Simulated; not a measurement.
```
Fe
1.0
   -1.35206     1.35206     1.35206
    1.35206    -1.35206     1.35206
    1.35206     1.35206    -1.35206
Fe
1
Direct
  0.00000   0.00000   0.00000
```

Spin-polarised, with starting moments of sign Fe+.

Method: PBEsol, no spin-orbit coupling. k-mesh 33×33×33 (Γ-centred); smearing 0.1 eV (Fermi–Dirac).

Q: Predict the pressure.

A: 25.2 GPa.

Q: What space group does the calculation give?

A: Im-3m (No. 229).

The magnetic state is the one reached from the starting moments; the real material's order can differ, and small cells can't hold many antiferromagnetic ones. The cells carry an imposed strain or load. Stability against distortions was not tested. The cell was made from Fe in the bcc (W type) structure (space group Im-3m, No. 229; ferromagnetic) by this change: isotropic strain −2.99 %.
